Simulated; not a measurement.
Results of LC-ωPBE (plane waves, PAW) for antifluorite Li₂S.

Settings: plane-wave cutoff 460 eV, 8×8×8 k mesh, Fermi–Dirac smearing 0.01 eV, scalar-relativistic PAW data made under PBE.

Cell (relaxed at this level):

```cif
data_Li2S
_chemical_formula_sum 'Li2 S1'
_space_group_name_H-M_alt 'P 1'
_space_group_IT_number 1
_cell_length_a 3.99293
_cell_length_b 3.99293
_cell_length_c 3.99293
_cell_angle_alpha 60.000
_cell_angle_beta 60.000
_cell_angle_gamma 60.000
loop_
_space_group_symop_operation_xyz
  'x, y, z'
loop_
_atom_site_label
_atom_site_type_symbol
_atom_site_fract_x
_atom_site_fract_y
_atom_site_fract_z
_atom_site_occupancy
Li1 Li 0.25000 0.25000 0.25000 1
Li2 Li 0.75000 0.75000 0.75000 1
S1 S 0.00000 0.00000 0.00000 1
```

Problem. Estimate the bulk modulus B0, band gap, smallest direct gap on the k points sampled and pressure derivative B′ of the bulk modulus that the calculation returns.

Solution. 
- bulk modulus B0 = 45.8 GPa
- band gap = 9.02 eV (on the SCF k mesh) (indirect)
- smallest direct gap on the k points sampled = 10.44 eV
- pressure derivative B′ of the bulk modulus = 3.8
